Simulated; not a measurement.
Consider a (111) superlattice of 4 double layers of CdSe and 5 of HgS (both in the zinc blende type), in-plane lattice that of HgS; the cell holds Cd4Se4Hg5S5 (CdSe and HgS held in this type, which need not be the stable form).

Computed with PBE (plane waves to 420 eV, PAW). Spin–orbit coupling is left out; with elements this heavy it can move edges by tenths of an eV. Its k-point mesh 9×9×1, Fermi–Dirac width 0.01 eV.

Question: Predict its period and gap.

Answer: period: 32.01 Å
in-plane lattice vector: 4.237 Å
strain of bulk CdSe held on this lattice, in plane and along the normal: -3.30 %, then +2.78 %
PBE gap of the superlattice over the mesh and listed points off it: under 0.05 eV
slope of the mean potential energy (along the normal, pointing from each metal atom to the Se or S bonded straight above it) in CdSe: -1.1 MV/cm × e
slope of the mean potential energy in HgS: +0.7 MV/cm × e
